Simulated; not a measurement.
# wurtzite GaN: the defect H interstitial started at a bond centre

The numbers are results of PBE, PAW (plane waves to 420 eV), not measurements. A 3×2×2 supercell of 96 sites was used; the energies come from a 2×2×2 shifted sampling of its zone. Site at the start: bond centre of Ga and N, 1.98 Å. Finite-size correction: monopole term and site-potential alignment. Dielectric constants: PBE linear response of the host. Host gap at this level: 1.71 eV. A cell of this size leaves errors of a few tenths of an eV. PBE underestimates the host's gap, which shifts levels and can delocalise carriers. Spin–orbit coupling is left out. Each state is the lowest found from its start.

Formation energies E_f are given with the Fermi level at the valence-band maximum. Chemical conditions: Ga-rich (Δμ(H) = -0.041 eV, bounded by NH3 molecule; only phases computed here count, gases as isolated molecules at 0 K); N-rich (Δμ(H) = -0.34 eV, bounded by NH3 molecule; only phases computed here count, gases as isolated molecules at 0 K). Reference phases: H: H2 molecule in a box.

The name describes the start; the neighbours show where the added atom ended.

| charge | moment (μB) | largest move off a lattice site (Å) | neighbours of the added atom at the end (Å) | image correction with alignment (eV) | E_f, Ga-rich (eV) | E_f, N-rich (eV) |
|---|---|---|---|---|---|---|
| +1 | not spin-polarised | 0.70 | N 1.02, Ga 1.94, Ga 2.41, Ga 2.41, Ga 2.42 | 0.19 | 0.01 | 0.30 |
| 0* | quenched | 0.68 | N 1.02, Ga 1.92, Ga 2.41, Ga 2.41, Ga 2.41 | – | – | – |
| −1* | not spin-polarised | 0.64 | N 1.02, Ga 1.90, Ga 2.40, Ga 2.40, Ga 2.41 | – | – | – |

* At this level the carrier isn't localised at the defect: at charge 0 electrons occupy the conduction band; at charge −1 electrons occupy the conduction band. Such a state is shallow or no state of the defect, and this cell gives it no level.

Starting moments that weren't kept: charge 0 began with 1 μB and ended with 0.0.

No other site or start that was run ended lower by more than 0.1 eV.

Flagged in the runs: a doubtful potential alignment, a host whose relaxation on this sampling wasn't shown to rest.
